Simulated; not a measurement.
The starting structures come from a database of crystals and need not be the phases stable at ambient conditions.

# Exchange in MnF$_{2}$ (P4_2/mnm, rutile, 6 atoms a cell, 13.1 Å³ an atom, 4 GPa at this level, PBE without U in place of PBEsol+U)

Method: PBE (plane waves, PAW).

Cell vectors (Å): (4.873, 0.000, 0.000); (0.000, 4.873, 0.000); (0.000, 0.000, 3.310).

Couplings at constrained moments on a 6×6×8 mesh. Fermi-Dirac width 0.05 eV. Tables hold the largest couplings alone.

Convention: E = −Σ J_ij e_i·e_j over ordered pairs i ≠ j of unit vectors, so each pair counts twice and J > 0 favours parallel moments.

Imposed reference state: ferromagnetic, moments Mn1 4.18, Mn2 4.18 μB.

```tsv
site	partner	distance (Å)	neighbours	J (meV)
Mn1	Mn1	3.31	2	-0.76
Mn2	Mn2	3.31	2	-0.76
Mn1	Mn2	3.82	8	-3.09
Mn1	Mn1	6.89	2	-0.14
Mn2	Mn2	6.89	2	-0.14
```

Question: What follows for the magnetic order?

Answer: This order is not the lowest of its own couplings; among the points of the mesh they favour q = (0.000, 0.000, 0.000) (reciprocal vectors of this cell) with Mn1 and Mn2 antiparallel, an antiferromagnet within the same cell. The strong negative Mn1–Mn2 coupling to 8 neighbours drives it.
